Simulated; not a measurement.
Start of a relaxation of tetragonal BaTiO3 (0 0 1) on zinc-blende GaAs (0 0 1) (film strained to the substrate, faces as cut), prepared with a machine-learned potential:

```xyz
26
Lattice="4.0628 0.0000 0.0077 0.0000 4.0628 0.0176 -0.9592 1.8188 29.3235" Properties=species:S:1:pos:R:3 pbc="T T T"
As     0.1020     2.1340     4.0379
As     0.9679     3.9274     1.8322
As    -0.0622     2.0434     9.8682
As     1.9904     4.1024     6.9942
As    -0.1444     1.5292    15.6028
As     1.9199     4.0247    12.7789
Ga    -0.0647     4.1367     5.5483
Ga     2.2952     1.9046     2.4451
Ga    -0.0988     4.0746    11.3479
Ga     1.9932     2.0593     8.4356
Ga     1.8994     2.0250    14.2888
Ba     1.8767     1.5186    19.7684
Ti    -0.0628     3.5804    17.7713
O     -0.2334     3.5800    19.6007
O     -0.2696     1.5624    17.5213
O      1.7214     3.5785    17.7320
Ba     1.8748     5.5375    23.8982
Ti    -0.1190     3.4815    21.8759
O     -0.2122     3.5526    23.7029
O     -0.2172     1.5757    21.6992
O      1.7731     3.5709    21.7215
Ba     1.9191     5.5215    28.0638
Ti    -0.0983     3.4550    25.9989
O     -0.2016     3.5281    27.8061
O     -0.2078     5.6008    25.8641
O      1.7893     3.5381    25.8569
```

The numbers are results of PBE (plane waves to 420 eV, PAW), not measurements. Spin–orbit coupling is left out; the runs are not spin-polarised. Its k-point mesh 6×6×1, Fermi–Dirac width 0.05 eV.

Held fixed: cell quantities a, b, gamma; free forces relaxed under 0.04 eV/Å.

Task: What does it relax into, and how much energy is released?

Result: The energy falls by 1.044 eV, and the end has space group P1.

```xyz
26
Lattice="4.0625 0.0002 -0.0492 0.0000 4.0628 0.0125 -1.3705 1.7817 29.5233" Properties=species:S:1:pos:R:3 pbc="T T T"
As    -0.6470     1.8380     4.4193
As     1.3504     3.8806     1.5086
As    -0.5717     1.8113    10.1485
As     1.4235     3.8614     7.2625
As    -0.5415     1.1665    15.6861
As     1.5008     3.9088    13.0064
Ga    -0.6256     3.8648     5.8376
Ga     1.3642     1.8450     2.9130
Ga    -0.5485     3.8361    11.5762
Ga     1.4409     1.8261     8.6762
Ga     1.4719     1.9126    14.4569
Ba     1.7730     1.6270    19.7694
Ti    -0.1872     3.6470    17.8086
O     -0.3493     3.7109    19.6352
O     -0.4416     1.7053    17.5404
O      1.5745     3.6890    17.6929
Ba     1.8475     5.6458    23.8946
Ti    -0.1669     3.5823    21.8998
O     -0.2494     3.6736    23.7222
O     -0.2929     1.7070    21.7129
O      1.6966     3.6992    21.7119
Ba     1.9500     5.5950    28.0104
Ti    -0.0991     3.5505    26.0262
O     -0.1858     3.6418    27.8139
O     -0.2091     5.7161    25.8699
O      1.7943     3.6565    25.8500
```
